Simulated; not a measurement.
A 120-atom cell of Ta on the Nb site in ferroelectric LiNbO3, charge 0, off equilibrium (a step of a relaxation). Method: PBE, PAW (plane waves to 420 eV). 2×2×2 Γ-centred k-points, no spin polarisation. The relaxation began from host sites, with small random moves.

```
120
Lattice="-5.191 8.990 0.000 10.381 0.000 0.000 0.000 0.000 -14.015" Properties=species:S:1:pos:R:3 pbc="T T T"
Li     0.001    -0.028    -3.112
Li     0.023    -0.043   -10.032
Li     2.536     1.504    -5.392
Li     2.602     1.502   -12.398
Li    -0.004     3.004    -0.720
Li     0.031     3.048    -7.734
Ta    -0.052    -0.006    -6.972
Nb     0.008     0.000   -14.005
Nb     2.588     1.500    -2.324
Nb     2.581     1.548    -9.306
Nb     0.054     3.015    -4.646
Nb    -0.004     2.992   -11.666
O      1.996     0.073    -3.758
O      3.229     0.036   -10.796
O      1.614     0.223    -8.440
O      3.607     0.165    -1.447
O      0.938     1.286    -1.441
O      4.246     1.276    -8.457
O     -0.650     1.538   -13.128
O      0.695     1.518    -6.139
O      1.017     1.677   -10.787
O      4.171     1.670    -3.785
O      1.646     2.779    -3.789
O      3.538     2.792   -10.790
O      1.896     3.032    -8.442
O      3.240     3.035    -1.441
O     -1.546     3.127    -6.105
O      1.591     3.177   -13.130
O     -0.952     4.281   -13.127
O      0.947     4.282    -6.128
Li     5.199     0.004    -3.061
Li     5.195    -0.007   -10.070
Li     7.755     1.550    -5.402
Li     7.787     1.495   -12.394
Li     5.186     3.003    -0.719
Li     5.199     2.994    -7.733
Nb     5.190     0.006    -7.007
Nb     5.197     0.004   -14.013
Nb     7.783     1.491    -2.325
Nb     7.810     1.505    -9.282
Nb     5.189     2.988    -4.666
Nb     5.198     3.001   -11.668
O      7.142     0.045    -3.778
O      8.436     0.039   -10.795
O      6.731     0.134    -8.448
O      8.801     0.181    -1.452
O      6.126     1.287    -1.444
O      9.474     1.307    -8.413
O      4.542     1.535   -13.124
O      5.833     1.537    -6.130
O      6.193     1.672   -10.796
O      9.395     1.657    -3.732
O      6.845     2.792    -3.785
O      8.729     2.792   -10.796
O      7.146     3.031    -8.463
O      8.433     3.031    -1.444
O      3.606     3.171    -6.112
O      6.783     3.173   -13.128
O      4.245     4.285   -13.120
O      6.140     4.286    -6.116
Li    -2.594     4.496    -3.068
Li    -2.587     4.497   -10.067
Li     0.005     6.000    -5.392
Li    -0.003     5.987   -12.408
Li    -2.593     7.484    -0.726
Li    -2.570     7.438    -7.721
Nb    -2.601     4.492    -6.995
Nb    -2.595     4.492   -14.016
Nb     0.000     5.985    -2.333
Nb    -0.004     5.994    -9.345
Nb    -2.539     7.475    -4.653
Nb    -2.600     7.499   -11.674
O     -0.641     4.541    -3.791
O      0.645     4.540   -10.786
O     -1.008     4.667    -8.448
O      1.009     4.676    -1.445
O     -1.661     5.780    -1.448
O      1.657     5.786    -8.462
O     -3.232     6.033   -13.120
O     -1.949     6.027    -6.116
O     -1.588     6.167   -10.800
O      1.589     6.175    -3.784
O     -0.937     7.274    -3.779
O      0.948     7.273   -10.797
O     -0.638     7.525    -8.462
O      0.642     7.540    -1.450
O     -4.161     7.627    -6.079
O     -1.020     7.664   -13.128
O     -3.531     8.775   -13.123
O     -1.710     8.774    -6.139
Li     2.593     4.502    -3.054
Li     2.589     4.501   -10.064
Li     5.180     6.021    -5.447
Li     5.193     5.985   -12.403
Li     2.604     7.489    -0.724
Li     2.539     7.482    -7.750
Nb     2.601     4.489    -6.999
Nb     2.588     4.494   -14.014
Nb     5.196     5.995    -2.322
Nb     5.176     6.002    -9.279
Nb     2.646     7.459    -4.667
Nb     2.588     7.495   -11.668
O      4.542     4.529    -3.786
O      5.837     4.533   -10.799
O      4.178     4.669    -8.448
O      6.195     4.663    -1.451
O      3.533     5.782    -1.456
O      6.870     5.828    -8.482
O      1.948     6.035   -13.135
O      3.190     6.057    -6.092
O      3.604     6.170   -10.801
O      6.769     6.169    -3.792
O      4.203     7.269    -3.823
O      6.129     7.271   -10.795
O      4.563     7.564    -8.505
O      5.838     7.525    -1.450
O      1.016     7.673    -6.120
O      4.180     7.668   -13.119
O      1.651     8.784   -13.123
O      3.518     8.728    -6.092
```

Task: Which atoms (counted from 1) feel the largest forces, and how much energy is released by the end of this relaxation?

Result: 
```json
[
 {"atom": "Nb101", "Fx": "-2.93", "Fy": "1.18", "Fz": "-0.12", "size (eV/Å)": "3.16"},
 {"atom": "O113", "Fx": "2.36", "Fy": "-0.25", "Fz": "1.36", "size (eV/Å)": "2.73"},
 {"atom": "Nb11", "Fx": "-2.08", "Fy": "-0.87", "Fz": "-0.34", "size (eV/Å)": "2.28"},
 {"atom": "Nb100", "Fx": "0.81", "Fy": "-0.20", "Fz": "-2.05", "size (eV/Å)": "2.21"},
 {"atom": "Ta7", "Fx": "2.09", "Fy": "-0.29", "Fz": "-0.11", "size (eV/Å)": "2.12"},
 {"atom": "Nb71", "Fx": "-1.62", "Fy": "1.03", "Fz": "-0.41", "size (eV/Å)": "1.96"}
]
```
Relaxation lowers the energy by 0.90 eV.
